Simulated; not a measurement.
Start of a relaxation of BP-ML on BP-ML on BP-ML on BP-ML (BP-ML is planar boron phosphide; facing B atop P, held by symmetry; BP-ML a predicted or substrate-bound sheet, here free):

```yaml
crystal:
  lattice:
    - [3.20577, 0.00000, 0.00000]
    - [-1.60289, 2.77628, 0.00000]
    - [0.00000, 0.00000, 28.05000]
  atoms:
    - { symbol: B, position: [0.33333, 0.66667, 0.32086] }
    - { symbol: P, position: [0.66667, 0.33333, 0.32086] }
    - { symbol: B, position: [0.66667, 0.33333, 0.44029] }
    - { symbol: P, position: [0.00000, 0.00000, 0.44029] }
    - { symbol: B, position: [0.00000, 0.00000, 0.55971] }
    - { symbol: P, position: [0.33333, 0.66667, 0.55971] }
    - { symbol: B, position: [0.33333, 0.66667, 0.67914] }
    - { symbol: P, position: [0.66667, 0.33333, 0.67914] }
```

The numbers are results of PBE+D3(BJ) (plane waves to 420 eV, PAW), not measurements. No spin–orbit coupling. Its k-point mesh 12×12×1, Fermi–Dirac width 0.01 eV. A dipole correction is on.

Held fixed: the whole cell; free forces relaxed under 0.012 eV/Å.

Q: What does it relax into, and how much energy is released?

A: The energy falls by 0.036 eV, and the end has space group P3m1, which the start had and the run cannot lower; the largest move of an atom within the cell is 0.267 Å (B1).

```yaml
crystal:
  lattice:
    - [3.20577, 0.00000, 0.00000]
    - [-1.60289, 2.77628, 0.00000]
    - [0.00000, 0.00000, 28.05000]
  atoms:
    - { symbol: B, position: [0.33333, 0.66667, 0.31133] }
    - { symbol: P, position: [0.66667, 0.33333, 0.31222] }
    - { symbol: B, position: [0.66667, 0.33333, 0.43652] }
    - { symbol: P, position: [0.00000, 0.00000, 0.43821] }
    - { symbol: B, position: [0.00000, 0.00000, 0.56171] }
    - { symbol: P, position: [0.33333, 0.66667, 0.56335] }
    - { symbol: B, position: [0.33333, 0.66667, 0.68802] }
    - { symbol: P, position: [0.66667, 0.33333, 0.68864] }
```
